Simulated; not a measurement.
A computed series for KCl: pressure series

The parent structure is KCl in the rock salt structure (space group Fm-3m, No. 225; a = 6.3814 Å).

Cell and atoms are relaxed at each pressure.

Method: PBE, PAW, cutoff 420 eV, scalar-relativistic without spin-orbit coupling.

| variant | volume per atom | electron mass | band gap |
|---|---|---|---|
| base | 32.48 Å³ | 0.45 mₑ (at Γ) | 5.05 eV |
| pressure −2 GPa | 39.47 Å³ | 0.49 mₑ (at Γ) | 4.47 eV |
| pressure −1 GPa | 34.94 Å³ | 0.47 mₑ (at Γ) | 4.82 eV |
| pressure 0.3 GPa | 31.91 Å³ | 0.45 mₑ (at Γ) | 5.11 eV |
| pressure 0.7 GPa | 31.23 Å³ | 0.45 mₑ (at Γ) | 5.18 eV |
| pressure 1.5 GPa | 30.09 Å³ | 0.44 mₑ (at Γ) | 5.31 eV |
| pressure 3 GPa | ___ | ___ | ___ |
| pressure 5 GPa | 26.78 Å³ | 0.42 mₑ (at Γ) | 5.76 eV |
| pressure 7.5 GPa | 25.27 Å³ | 0.42 mₑ (at Γ) | 6.01 eV |
| pressure 10 GPa | 24.10 Å³ | 1.2 mₑ along k, 0.45 mₑ across (at X) | 6.14 eV |

Question: Fill in the withheld entries from the trend.

Answer: 
- pressure 3 GPa, volume per atom: 28.42 Å³
- pressure 3 GPa, electron mass: 0.43 mₑ (at Γ)
- pressure 3 GPa, band gap: 5.52 eV

Load acts through the strain it causes; cell and atoms are relaxed under it. Effective masses come from finite differences of ±0.01 Å⁻¹. Along k means along the line from Γ to the band edge. Stability against distortions was not tested. Competing high-pressure phases were not computed.
